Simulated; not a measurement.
A 97-atom cell of Al interstitial in monoclinic HfO2, charge +2, off equilibrium (a step of a relaxation). All values below come from PBE, PAW (plane waves to 420 eV). 2×2×2 shifted k-points, spin-polarised from a moment of 1 μB. The relaxation began from the geometry relaxed at the charge before, with small random moves. Other starts of this defect can end lower.

```
97
Lattice="10.323 0.000 0.003 0.000 10.424 0.000 -1.800 0.000 10.552" Properties=species:S:1:pos:R:3 pbc="T T T"
Hf     1.530     0.306     0.850
Hf     0.882     2.473     3.745
Hf     3.515     2.884     1.543
Hf     3.037     5.007     4.197
O     -0.363     0.707     4.294
O      0.048     1.477     1.946
O      1.444     3.894     5.173
O      1.880     3.976     2.533
O      2.472     1.335     2.684
O      2.978     1.422     0.011
O      4.247     3.525     3.441
O      4.677     4.384     0.821
Hf     0.344     0.170     6.389
Hf    -0.073     2.437     8.944
Hf     2.579     2.824     6.811
Hf     2.139     5.007     9.450
O     -1.286     0.936     9.750
O     -0.857     1.702     7.041
O      0.543     3.896    10.432
O      0.988     3.944     7.786
O      1.480     1.235     7.982
O      1.867     1.340     5.358
O      3.305     3.474     8.733
O      3.776     4.325     6.081
Hf     1.235     5.452     1.085
Hf     0.811     7.517     3.777
Hf     3.530     8.019     1.525
Hf     3.026    10.255     4.190
O     -0.437     6.104     4.487
O     -0.017     6.917     1.867
O      1.420     9.049     5.146
O      1.584     9.396     2.624
O      2.368     6.522     2.744
O      2.825     6.569     0.122
O      4.104     8.692     3.427
O      4.664     9.585     0.819
Hf     0.326     5.439     6.396
Hf    -0.121     7.589     9.023
Hf     2.570     8.018     6.803
Hf     2.211    10.186     9.394
O     -1.331     6.096     9.772
O     -0.880     6.924     7.151
O      0.560     9.097    10.435
O      0.974     9.147     7.796
O      1.475     6.479     8.034
O      1.925     6.515     5.405
O      3.336     8.668     8.706
O      3.714     9.585     6.106
Hf     6.415     0.236     1.134
Hf     5.927     2.390     3.734
Hf     8.646     2.822     1.568
Hf     8.175     4.973     4.204
O      4.773     0.875     4.479
O      5.244     1.778     1.802
O      6.603     3.852     5.159
O      7.097     3.933     2.525
O      7.546     1.236     2.808
O      8.009     1.342     0.162
O      9.434     3.448     3.442
O      9.879     4.239     0.803
Hf     5.440     0.226     6.445
Hf     5.051     2.396     9.044
Hf     7.731     2.831     6.828
Hf     7.294     4.966     9.455
O      3.912     0.832     9.722
O      4.294     1.745     7.125
O      5.713     3.873    10.459
O      6.142     3.946     7.812
O      6.635     1.263     8.085
O      7.064     1.317     5.447
O      8.510     3.503     8.688
O      8.944     4.307     6.069
Hf     6.410     5.414     1.094
Hf     5.918     7.588     3.744
Hf     8.568     7.971     1.541
Hf     7.923    10.184     4.327
O      4.744     6.102     4.461
O      5.204     6.970     1.796
O      6.468     9.032     5.244
O      6.966     9.134     2.579
O      7.525     6.475     2.763
O      8.011     6.526     0.133
O      9.380     8.783     3.450
O      9.805     9.632     0.981
Hf     5.501     5.427     6.381
Hf     5.065     7.583     9.012
Hf     7.711     8.014     6.881
Hf     7.256    10.221     9.501
O      3.869     6.092     9.742
O      4.317     6.945     7.097
O      5.721     9.056    10.482
O      6.141     9.174     7.848
O      6.641     6.467     8.048
O      7.080     6.550     5.402
O      8.485     8.730     8.794
O      8.874     9.525     6.093
Al    -0.153    -0.195     2.739
```

### Question
Which atoms (counted from 1) feel the largest forces, and how much energy is released by the end of this relaxation?

### Answer

| atom | Fx | Fy | Fz | size (eV/Å) |
|---|---|---|---|---|
| Hf13 | -0.43 | -0.15 | -0.38 | 0.59 |
| O5 | 0.08 | 0.28 | 0.47 | 0.56 |
| O83 | -0.22 | -0.49 | -0.06 | 0.54 |
| O32 | -0.11 | 0.07 | -0.41 | 0.43 |
| O31 | 0.05 | -0.12 | 0.41 | 0.43 |
Relaxation lowers the energy by 0.26 eV.
